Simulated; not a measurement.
Consider the following.

```
CELL_PARAMETERS angstrom
      3.16726     0.00000     0.00000
      1.58363     2.74293     0.00000
      1.58363    -0.91431     2.60185
ATOMIC_POSITIONS crystal
  Ga 0.99938 0.00031 0.00093
  N  0.50062 0.24969 0.74907
```

No spin polarisation.

Method: PBEsol (PAW; 420 eV plane waves; scalar-relativistic without spin-orbit coupling). k-mesh 13×13×13 (Γ-centred); smearing 0.05 eV (Fermi–Dirac).

What is the computed mean in-plane stress (compression positive)?

+1.9 GPa.

Predict the space group.

R3m (No. 160).

The cells carry an imposed strain or load. No phonon test of stability was made. The cell was made from GaN in the zinc blende structure (space group F-43m, No. 216) by this change: biaxial strain −0.42 %, plane normal [111], relaxed out of plane. This is not the structure that GaN has at room temperature and ambient pressure.
